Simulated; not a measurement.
```
CELL_PARAMETERS angstrom
      3.66995     0.00000     0.00000
      0.00000     5.79656     0.00000
      0.00000     0.00000    27.34798
ATOMIC_POSITIONS crystal
  Zn 0.00000 0.00347 0.00350
  O  0.00000 0.36298 0.00837
  Zn 0.50000 0.49977 0.03335
  O  0.50000 0.86246 0.02874
  Zn 0.50000 0.99405 0.09705
  O  0.50000 0.36133 0.10085
  Zn 0.00000 0.49401 0.12572
  O  0.00000 0.86112 0.12238
  Zn 0.00000 0.99367 0.19058
  O  0.00000 0.36091 0.19381
  Zn 0.50000 0.49376 0.21875
  O  0.50000 0.86090 0.21566
  Zn 0.50000 0.99370 0.28384
  O  0.50000 0.36091 0.28691
  Zn 0.00000 0.49370 0.31191
  O  0.00000 0.86091 0.30885
  Zn 0.00000 0.99376 0.37701
  O  0.00000 0.36090 0.38010
  Zn 0.50000 0.49367 0.40518
  O  0.50000 0.86091 0.40195
  Zn 0.50000 0.99401 0.47004
  O  0.50000 0.36112 0.47338
  Zn 0.00000 0.49405 0.49871
  O  0.00000 0.86133 0.49491
  Zn 0.00000 0.99977 0.56241
  O  0.00000 0.36246 0.56702
  Zn 0.50000 0.50347 0.59226
  O  0.50000 0.86298 0.58739
  Cd 0.50000 0.01548 0.66316
  O  0.50000 0.40236 0.66167
  Cd 0.00000 0.51616 0.70023
  O  0.00000 0.90263 0.70178
  Cd 0.00000 0.01715 0.77922
  O  0.00000 0.40318 0.77785
  Cd 0.50000 0.51715 0.81654
  O  0.50000 0.90318 0.81791
  Cd 0.50000 0.01616 0.89552
  O  0.50000 0.40263 0.89397
  Cd 0.00000 0.51548 0.93260
  O  0.00000 0.90236 0.93409
```

Calculation: PBE (plane waves to 420 eV, PAW). Spin–orbit coupling is left out; PBE gaps are too small against experiment. Its k-point mesh 9×5×1, Fermi–Dirac width 0.01 eV.

Task: This cell holds two materials in layers. Name them, and give its gap.

Result: A (10-10) superlattice of 7 layers of ZnO and 3 of CdO (both in the wurtzite type), in-plane lattice that of CdO; the cell holds Zn14O20Cd6 (CdO held in this type, which need not be the stable form).
- strain of bulk ZnO held on this lattice, in plane and along the normal = +11.91 and +9.50 %, then -10.28 %
- PBE gap of the superlattice over the mesh and listed points off it = 0.06 eV
